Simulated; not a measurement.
**Effect of uniaxial strain ε_xx = −2.00 % on WC**

Base system: WC (space group P-6m2, No. 187; a = 2.922 Å, c = 2.846 Å; relaxed with 0.1 eV smearing). Axes: x lies along a and z along c of the hexagonal cell.

Perturbation: the cell is compressed by 2.00 % along x with no lateral relaxation, atoms relaxed at fixed cell.

Method: Kohn–Sham DFT with the PBE functional, run with PAW and 420 eV plane waves, without spin-orbit coupling. Γ-centred 23×23×20 mesh, Fermi–Dirac width 0.1 eV.

| quantity | base | changed | shift |
|---|---|---|---|
| volume per atom | 10.53 Å³ | 10.32 Å³ | -0.21 Å³ |
| shortest interatomic distance | 2.207 Å | 2.191 Å | -0.0166 Å |
| energy relative to the base (free energy F) | 0 meV/atom | +9.7 meV/atom | +9.7 meV/atom |
| pressure (mean of the normal stresses, compression positive) | 0.0 GPa | 7.8 GPa | +7.8 GPa |
| band gap | zero | zero | – |
| stress (xx, yy, zz, yz, xz, xy; compression positive) | – | (15.1, 4.7, 3.6, 0.0, 0.0, 0.0) GPa | – |

Final structure:

```
WC
1.0
    2.86401     0.00000     0.00000
   -1.43200     2.53092     0.00000
    0.00000     0.00000     2.84619
W C
1 1
Direct
  0.00067   0.00135   0.00000
  0.33266   0.66532   0.50000
```

Whether these cells are dynamically stable was not tested. All final runs are without spin polarisation.
